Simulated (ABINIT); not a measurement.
A self-consistent single point of BeO (P3m1, 4 atoms in the cell) with ABINIT.

Level of theory: PBE, norm-conserving pseudopotentials (PseudoDojo nc-sr-05 PBE standard) (plane waves; ABINIT 10.0.3).

The change in words: 1 x 1 x 1 supercell, one O atom moved by 0.02 angstrom along z. Reference geometry:
```xyz
4
Lattice="1.3459 -2.3313 0.0000 1.3459 2.3313 0.0000 0.0000 0.0000 4.3669" Properties=species:S:1:pos:R:3 pbc="T T T"
Be     1.3459    -0.7771     2.1834
Be     1.3459     0.7771     0.0000
O      1.3459    -0.7771     3.8341
O      1.3459     0.7771     1.6507
```

Reference input (self-consistent single point, DFT, PBE, plane waves, norm-conserving pseudopotentials (PseudoDojo nc-sr-05 PBE standard)): pseudos = [Be.upf, O.upf]; ecut = 44 Ha; occopt = 3; tsmear = 0.00183747 Ha; ngkpt = 6 6 3; nshiftk = 1; shiftk = 0 0 0; potentials = PseudoDojo nc-sr-05 PBE standard; nband = 15; kptopt = 1; nstep = 60; toldfe = 1e-09 Ha. This run's input differs from it in these lines:

```diff
@@ -16,3 +16,3 @@
          1.3459500622   -0.7770846307    3.8341030800
-         1.3459500622    0.7770846307    1.6506730800
+         1.3459500622    0.7770846307    1.6706732988
       Angstrom
```

Output (repeated stretches shortened):

```
--- !BeginCycle
solver: {iscf: 7, nstep: 60, nline: 4, wfoptalg: 0, }
tolerances: {toldfe: 1.00E-09, }
...

     iter   Etot(hartree)      deltaE(h)  residm     vres2
 ETOT  1  -61.061704127632    -6.106E+01 1.120E-01 3.579E+02
 ETOT  2  -61.120789719969    -5.909E-02 2.927E-02 3.286E+02
 ETOT  3  -61.228827426072    -1.080E-01 9.876E-03 7.112E-01
 ETOT  4  -61.229114297095    -2.869E-04 1.379E-03 7.318E-03
 ETOT  5  -61.229114678023    -3.809E-07 5.740E-04 9.045E-04
 ETOT  6  -61.229114712727    -3.470E-08 2.608E-04 1.507E-04
 ETOT  7  -61.229114744362    -3.163E-08 2.994E-04 4.000E-05
 ETOT  8  -61.229114748851    -4.490E-09 1.344E-04 1.003E-06
 ETOT  9  -61.229114748891    -4.006E-11 1.421E-04 9.807E-08
 ETOT 10  -61.229114748898    -6.636E-12 6.177E-05 1.688E-09
 At SCF step   10, etot is converged :
  for the second time, diff in etot=  6.636E-12 < toldfe=  1.000E-09

 Cartesian components of stress tensor (hartree/bohr^3)
  sigma(1 1)= -1.68165225E-04  sigma(3 2)=  0.00000000E+00
  sigma(2 2)= -1.68165225E-04  sigma(3 1)=  0.00000000E+00
  sigma(3 3)= -1.55023471E-04  sigma(2 1)=  0.00000000E+00

 ----iterations are completed or convergence reached----

 reduced coordinates (array xred) for    4 atoms
       0.666666666658      0.333333333342      0.500000000000
       0.333333333325      0.666666666675      0.000000000000
       0.666666666658      0.333333333342      0.878000000000
       0.333333333325      0.666666666675      0.382580000000
 cartesian forces (eV/Angstrom) at end:
    1     -0.00000000000000    -0.00000000000000     0.12871476864760
   [... lines left out ...]
 Fermi (or HOMO) energy (eV) =   8.02147   Average Vxc (eV)= -11.62171
   [... lines left out ...]
total_energy        : -6.12291147488980E+01
total_energy_eV     : -1.66612894484025E+03
band_energy         : -1.52170333330356E+01
...

-Cartesian components of stress tensor (GPa)         [Pressure=  4.8187E+00 GPa]
- sigma(1 1)= -4.94759090E+00  sigma(3 2)=  0.00000000E+00
- sigma(2 2)= -4.94759091E+00  sigma(3 1)=  0.00000000E+00
- sigma(3 3)= -4.56094721E+00  sigma(2 1)=  0.00000000E+00

 Calculation completed.
```

The run converged in 10 iterations. Against the reference run the free energy goes up by 1.1 meV/atom, the pressure stays near 4.82 GPa while the zz stress (positive for compression) goes from 5.02 to 4.56 GPa, the largest force goes from 0.004 to 0.407 eV/Å and the gap on the mesh goes from 7.747 to 7.702 eV.

The starting cell has typed, rounded lattice constants, without a prior relaxation at this level. Its lattice was rescaled by up to half a per cent. For this run, on top of that: 1 x 1 x 1 supercell, one O atom moved by 0.02 angstrom along z. With a pressure of about 5 GPa the cell is away from its equilibrium volume at this level.

Cost on one core of a shared machine: roughly 40 s.
